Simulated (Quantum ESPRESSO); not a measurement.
# Quantum ESPRESSO run on a sheet of TiTe₂ (3 atoms in the cell): self-consistent single point

Method of the run: PBE, PseudoDojo standard norm-conserving (PBE) pseudopotentials (plane waves; Quantum ESPRESSO).

The input file:

```fortran
&control
  calculation = 'scf'
  prefix = 'TiTe2'
  outdir = './work'
  pseudo_dir = './'
  verbosity = 'high'
  tprnfor = .true.
  tstress = .true.
/
&system
  ibrav = 0
  nat = 3
  ntyp = 2
  ecutwfc = 85
  occupations = 'smearing'
  smearing = 'gauss'
  degauss = 0.0036749
/
&electrons
  conv_thr = 1.0d-9
  mixing_beta = 0.5
/
ATOMIC_SPECIES
Ti    47.8670  Ti.upf
Te   127.6000  Te.upf
ATOMIC_POSITIONS angstrom
Ti    0.0000000000    0.0000000000    8.5853150000
Te    0.0000000000    2.3030135920   10.1706277560
Te    1.9944682760    1.1515067960    7.0000022440
K_POINTS automatic
7 7 1  0 0 0
CELL_PARAMETERS angstrom
   3.9889365519     0.0000000000     0.0000000000
  -1.9944682760     3.4545203881     0.0000000000
   0.0000000000     0.0000000000    17.1706300000
```

Output (repeated stretches shortened):

```
     Message from routine setup:
     using ibrav=0 with symmetry is DISCOURAGED, use correct ibrav instead
     G-vector sticks info
     --------------------
     sticks:   dense  smooth     PW     G-vecs:    dense   smooth      PW
     Sum        1345    1345    367               169031   169031   24755

     bravais-lattice index     =            0
     lattice parameter (alat)  =       7.5380  a.u.
     unit-cell volume          =    1596.7162 (a.u.)^3
     number of atoms/cell      =            3
     number of atomic types    =            2
     number of electrons       =        44.00
     number of Kohn-Sham states=           26
     kinetic-energy cutoff     =      85.0000  Ry
     charge density cutoff     =     340.0000  Ry
     scf convergence threshold =      1.0E-09
     mixing beta               =       0.5000
     number of iterations used =            8  plain     mixing
     Exchange-correlation= PBE
                           (   1   4   3   4   0   0   0)

     crystal axes: (cart. coord. in units of alat)
               a(1) = (   1.000000   0.000000   0.000000 )
               a(2) = (  -0.500000   0.866025   0.000000 )
               a(3) = (   0.000000   0.000000   4.304563 )

     reciprocal axes: (cart. coord. in units 2 pi/alat)
               b(1) = (  1.000000  0.577350 -0.000000 )
               b(2) = (  0.000000  1.154701  0.000000 )
               b(3) = (  0.000000 -0.000000  0.232312 )

     ./Ti.upf
     Pseudo is Norm-conserving + core correction, Zval = 12.0
     Using radial grid of 1586 points,  6 beta functions with:

     ./Te.upf
     Pseudo is Norm-conserving + core correction, Zval = 16.0
     Using radial grid of 1294 points,  9 beta functions with:

     atomic species   valence    mass     pseudopotential
     Ti               12.00    47.86700     Ti( 1.00)
     Te               16.00   127.60000     Te( 1.00)

     12 Sym. Ops., with inversion, found

   Cartesian axes

     site n.     atom                  positions (alat units)
         1        Ti     tau(   1) = (   0.0000000   0.0000000   2.1522817  )
         2        Te     tau(   2) = (   0.0000000   0.5773503   2.5497091  )
         3        Te     tau(   3) = (   0.5000000   0.2886751   1.7548542  )

   Crystallographic axes

     site n.     atom                  positions (cryst. coord.)
         1        Ti     tau(   1) = (  0.0000000  0.0000000  0.5000000  )
         2        Te     tau(   2) = (  0.3333333  0.6666667  0.5923270  )
         3        Te     tau(   3) = (  0.6666667  0.3333333  0.4076730  )

     number of k points=     8  Gaussian smearing, width (Ry)=  0.0037
                       cart. coord. in units 2pi/alat
        k(    1) = (   0.0000000   0.0000000   0.0000000), wk =   0.0408163
        k(    2) = (   0.0000000   0.1649572   0.0000000), wk =   0.2448980
        k(    3) = (   0.0000000   0.3299144   0.0000000), wk =   0.2448980
   [... 5 lines left out ...]

     Dense  grid:   169031 G-vectors     FFT dimensions: (  45,  45, 192)

     Initial potential from superposition of free atoms

     starting charge      43.9980, renormalised to      44.0000

     negative rho (up, down):  3.548E-05 0.000E+00

     Self-consistent Calculation

     iteration #  1     ecut=    85.00 Ry     beta= 0.50
     Davidson diagonalization with overlap

---- Real-time Memory Report at c_bands before calling an iterative solver
           207 MiB given to the printing process from OS
           179 MiB allocation reported by mallinfo(arena+hblkhd)
------------------
     ethr =  1.00E-02,  avg # of iterations =  2.0

     Threshold (ethr) on eigenvalues was too large:
     Diagonalizing with lowered threshold

     Davidson diagonalization with overlap

---- Real-time Memory Report at c_bands before calling an iterative solver
           243 MiB given to the printing process from OS
           200 MiB allocation reported by mallinfo(arena+hblkhd)
------------------
     ethr =  1.26E-04,  avg # of iterations =  4.4

     negative rho (up, down):  1.488E-05 0.000E+00

     total energy              =    -537.97388142 Ry
     estimated scf accuracy    <       0.07689933 Ry

     iteration #  2     ecut=    85.00 Ry     beta= 0.50
     Davidson diagonalization with overlap

---- Real-time Memory Report at c_bands before calling an iterative solver
           261 MiB given to the printing process from OS
           242 MiB allocation reported by mallinfo(arena+hblkhd)
------------------
     ethr =  1.75E-04,  avg # of iterations =  4.9

     negative rho (up, down):  9.929E-06 0.000E+00

     total energy              =    -537.97220625 Ry
     estimated scf accuracy    <       0.07479036 Ry

     iteration #  3     ecut=    85.00 Ry     beta= 0.50
     Davidson diagonalization with overlap

---- Real-time Memory Report at c_bands before calling an iterative solver
           266 MiB given to the printing process from OS
           247 MiB allocation reported by mallinfo(arena+hblkhd)
------------------
     ethr =  1.70E-04,  avg # of iterations =  3.5

     negative rho (up, down):  5.546E-06 0.000E+00

     total energy              =    -537.98490061 Ry
     estimated scf accuracy    <       0.09093365 Ry

   [... 9 blocks of this kind left out ...]

     iteration # 13     ecut=    85.00 Ry     beta= 0.50
     Davidson diagonalization with overlap

---- Real-time Memory Report at c_bands before calling an iterative solver
           302 MiB given to the printing process from OS
           283 MiB allocation reported by mallinfo(arena+hblkhd)
------------------
     ethr =  4.16E-12,  avg # of iterations =  1.8

     total energy              =    -537.99314220 Ry
     estimated scf accuracy    <          2.3E-09 Ry

     iteration # 14     ecut=    85.00 Ry     beta= 0.50
     Davidson diagonalization with overlap

---- Real-time Memory Report at c_bands before calling an iterative solver
           302 MiB given to the printing process from OS
           283 MiB allocation reported by mallinfo(arena+hblkhd)
------------------
     ethr =  4.16E-12,  avg # of iterations =  4.0

     End of self-consistent calculation

          k = 0.0000 0.0000 0.0000 ( 21035 PWs)   bands (ev):

   -57.5943 -36.1408 -36.1408 -36.1346 -36.1346 -36.1010 -36.1010 -36.1005
   -36.1005 -36.0832 -36.0832 -33.8210 -33.8210 -33.8144 -11.5260 -10.4509
    -3.5614  -1.8445  -1.8445  -0.5409   0.3876   0.3876   0.7049   0.7049
     0.8872   3.3027

     occupation numbers
     1.0000   1.0000   1.0000   1.0000   1.0000   1.0000   1.0000   1.0000
     1.0000   1.0000   1.0000   1.0000   1.0000   1.0000   1.0000   1.0000
     1.0000   1.0000   1.0000   1.0000   0.0002   0.0002   0.0000   0.0000
     0.0000   0.0000

          k = 0.0000 0.1650 0.0000 ( 21073 PWs)   bands (ev):

   -57.5941 -36.1396 -36.1396 -36.1354 -36.1338 -36.1027 -36.1026 -36.0995
   -36.0993 -36.0828 -36.0826 -33.8269 -33.8220 -33.8120 -11.3475 -10.3728
    -3.3668  -2.3451  -1.7996  -0.8453  -0.2263  -0.2174   0.5284   1.1386
     1.2837   2.4914

     occupation numbers
     1.0000   1.0000   1.0000   1.0000   1.0000   1.0000   1.0000   1.0000
     1.0000   1.0000   1.0000   1.0000   1.0000   1.0000   1.0000   1.0000
     1.0000   1.0000   1.0000   1.0000   1.0000   1.0000   0.0000   0.0000
     0.0000   0.0000

   [... 6 blocks of this kind left out ...]

     the Fermi energy is     0.2610 ev

!    total energy              =    -537.99314220 Ry
     estimated scf accuracy    <          3.4E-10 Ry
     smearing contrib. (-TS)   =      -0.00023575 Ry
     internal energy E=F+TS    =    -537.99290645 Ry

     The total energy is F=E-TS. E is the sum of the following terms:
     one-electron contribution =   -1579.50275237 Ry
     hartree contribution      =     788.89091552 Ry
     xc contribution           =    -115.62821735 Ry
     ewald contribution        =     368.24714775 Ry

     convergence has been achieved in  14 iterations

     Forces acting on atoms (cartesian axes, Ry/au):

     atom    1 type  1   force =     0.00000000    0.00000000    0.00000000
     atom    2 type  2   force =     0.00000000    0.00000000    0.01518394
     atom    3 type  2   force =     0.00000000    0.00000000   -0.01518394

     Total force =     0.021473     Total SCF correction =     0.000103

          total   stress  (Ry/bohr**3)                   (kbar)     P=       -4.94
  -0.00007869  -0.00000000   0.00000000          -11.58       -0.00        0.00
  -0.00000000  -0.00007869  -0.00000000           -0.00      -11.58       -0.00
   0.00000000   0.00000000   0.00005662            0.00        0.00        8.33

   JOB DONE.
```

The run converged in 14 iterations.

The starting cell was generated: these elements placed on a structure prototype, without a prior relaxation; it need not be a known phase or ordering of this composition. Its lattice was rescaled in the plane by a random factor within 2.5 % of one. Spin polarisation is off, so a magnetic state, if there is one, cannot be reached.

Cost on one core of a shared machine: roughly 70 s.
